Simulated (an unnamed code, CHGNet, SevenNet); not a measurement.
## How the lattice parameter a of WO3 (P4/nmm, No. 129; high-temperature phase) moves with the method

No measured value is used here.

| level (code) | value (Å) |
|---|---|
| CHGNet 0.3.0 (CHGNet) | 5.446 |
| SevenNet-0 (SevenNet) | 5.447 |
| SevenNet-l3i5 (SevenNet) | 5.446 |
| LDA (unnamed code) | 5.286 |
| PBEsol (unnamed code) | 5.315 |

Density-functional levels without +SOC have no spin–orbit coupling. The unnamed code's density-functional and Hartree–Fock values are scalar-relativistic unless marked +SOC, with PAW data made under PBE.

Machine-learned potentials (CHGNet 0.3.0, SevenNet-0, SevenNet-l3i5) are trained on DFT data, which may include these solids.

The unnamed code is a first-principles code.
